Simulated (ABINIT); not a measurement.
Troubleshooting ABINIT: a failed run on Na3ZrF8 (I4/mmm, 12 atoms in the cell). The aim is a self-consistent single point with DFT, LDA (PW92), plane waves, norm-conserving pseudopotentials (PseudoDojo nc-sr-04 LDA standard).

Cell that was meant: a = 6.5054 Å, b = 6.5054 Å, c = 6.5054 Å, α = 132.20°, β = 132.20°, γ = 69.91°.

Part of the input:

```
ecut 44 Ha
occopt 7
tsmear 0.05 eV
nbands 60
kptopt 1
ngkpt 5 5 5
nshiftk 1
```

Output, abridged:

```
                       0.0000000000E+00  4.9803732232E+00  5.0378256220E+00
                       0.0000000000E+00  0.0000000000E+00  0.0000000000E+00
                       2.6762533490E+00  2.6762533490E+00  1.2412396270E+01
                       2.3041198743E+00  2.3041198743E+00 -2.3367450263E+00
   [... lines left out ...]
                       2.5000000000E-01  7.5000000000E-01  5.0000000000E-01
                       7.5000000000E-01  2.5000000000E-01  5.0000000000E-01
                       0.0000000000E+00  0.0000000000E+00  0.0000000000E+00
                       8.8463999886E-01  8.8463999886E-01  5.3735999874E-01
                       1.1536000114E-01  1.1536000114E-01  4.6264000126E-01
                       8.8463999886E-01  3.4728000012E-01  0.0000000000E+00
                       1.1536000114E-01  6.5271999988E-01  0.0000000000E+00
                       3.4728000012E-01  3.4728000012E-01  4.6264000126E-01
                       6.5271999988E-01  6.5271999988E-01  5.3735999874E-01
                       3.4728000012E-01  8.8463999886E-01  0.0000000000E+00
                       6.5271999988E-01  1.1536000114E-01  0.0000000000E+00
            znucl       11.00000   40.00000    9.00000

 Slater exchange
 P. A. M. Dirac, Math. Proc. Cambridge Philos. Soc. 26, 376 (1930)
 F. Bloch, Z. Phys. 57, 545 (1929)
 Perdew & Wang
 J. P. Perdew and Y. Wang, Phys. Rev. B 45, 13244 (1992)

--- !ERROR
src_file: m_parser.F90
src_line: 3780
mpi_rank: 0
message: |
    Found token: `NBANDS` in the input file.
    This name is not one of the registered input variable names (see https://docs.abinit.org/).
    Action: check your input file. Perhaps you mistyped the input variable,
    or specified "img", although this was not permitted for this input variable.
...

 abinit_abort: decision taken to exit. Check above messages for more info
Abort(13) on node 0 (rank 0 in comm 0): application called MPI_Abort(MPI_COMM_WORLD, 13) - process 0

--- !ERROR
src_file: m_parser.F90
src_line: 3780
mpi_rank: 0
message: |
    Found token: `NBANDS` in the input file.
    This name is not one of the registered input variable names (see https://docs.abinit.org/).
    Action: check your input file. Perhaps you mistyped the input variable,
    or specified "img", although this was not permitted for this input variable.
...
```

### Question
From the messages shown, name the fault and mend the input.

### Answer
The fault is a keyword that the program does not know. The program does not know a key of this name. To fix it, use the program's own name for the key. The program stopped before any SCF iteration.

The sound input it was made from differs as follows (other fixes are possible):
```diff
-nbands 60
+nband 60
```

With that input, the run, which is not spin-polarised, converged in 11 iterations: free energy E − TS -10469.89 eV; Fermi level (on the code's own zero) -0.81 eV; pressure -4.16 GPa; largest force (vector length) 0.328 eV/Å (DFT, LDA (PW92), plane waves, norm-conserving pseudopotentials (PseudoDojo nc-sr-04 LDA standard)).

On the sound input: the starting cell comes from a database of computed structures (which also holds hypothetical and non-ambient phases and stackings), without a prior relaxation at this level. With a pressure of about -4 GPa the cell is away from its equilibrium volume at this level. The cell has an odd number of electrons (95 in the valence), since Na⁺ and Zr⁴⁺ can't balance eight F⁻. A spin-polarised state, which was not tried, may lie lower.
